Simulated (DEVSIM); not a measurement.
Structure: TiN/SiO2/n-GaAs capacitor, at 300 K.

| layer (left to right) | material | thickness (nm) | Nd (cm⁻³) |
|---|---|---|---|
| 1 | SiO2 | 1.90 | - |
| 2 | GaAs | 19000 | 1.2e15 |

Metal gate on the left, work function 4.7 eV. Fixed charge at the semiconductor interface 1.3e11 cm⁻² (in units of +e); no interface traps.

The device is made up for the run: typed textbook-type constants, with dimensions and the other settings drawn at random. Values at 300 K.

```
parameter      SiO2    GaAs
-------------  ----  ------
gap (eV)          9   1.424
affinity (eV)   0.9    4.07
permittivity    3.9    12.9
Nc (cm⁻³)         -  4.7e17
Nv (cm⁻³)         -    9e18
```

DEVSIM, 1D Poisson equation in equilibrium, Boltzmann statistics, complete ionisation; no quantum confinement or tunnelling. Metal contacts follow the ideal Schottky-Mott rule: no Fermi-level pinning, no interface dipoles.

Q: Tabulate band edges, carrier densities and field at -0.2 V on the gate.

A: Energies count from the Fermi level of the right contact; mesh points crowd at the junctions.

```
x (μm)     Ec (eV)  Ev (eV)  n (cm⁻³)  p (cm⁻³)  field (V/cm)
---------  -------  -------  --------  --------  ------------
0.000        4.000   -5.000     < 1e2     < 1e2       -110000
0.0008983    3.990   -5.010     < 1e2     < 1e2       -110000
0.001796     3.981   -5.019     < 1e2     < 1e2       -110000
0.003185     0.808   -0.616     13000     4.0e8        -15000
0.008483     0.800   -0.624     17000     3.0e8        -14000
0.01943      0.784   -0.640     31000     1.6e8        -14000
0.04436      0.749   -0.675    120000     4.2e7        -14000
0.1389       0.626   -0.798     1.4e7    350000        -12000
0.3342       0.419   -1.005    4.3e10       120         -9000
0.7788       0.183   -1.241    3.9e14     < 1e2         -2000
1.879        0.154   -1.270    1.2e15     < 1e2           ≈ 0
5.948        0.154   -1.270    1.2e15     < 1e2           ≈ 0
12.46        0.154   -1.270    1.2e15     < 1e2           ≈ 0
16.29        0.154   -1.270    1.2e15     < 1e2           ≈ 0
18.15        0.154   -1.270    1.2e15     < 1e2           ≈ 0
18.64        0.154   -1.270    1.2e15     < 1e2           ≈ 0
18.85        0.154   -1.270    1.2e15     < 1e2           ≈ 0
18.94        0.154   -1.270    1.2e15     < 1e2           ≈ 0
18.98        0.154   -1.270    1.2e15     < 1e2           ≈ 0
19.00        0.154   -1.270    1.2e15     < 1e2           ≈ 0
19.00        0.154   -1.270    1.2e15     < 1e2           ≈ 0
19.00        0.154   -1.270    1.2e15     < 1e2           ≈ 0
```
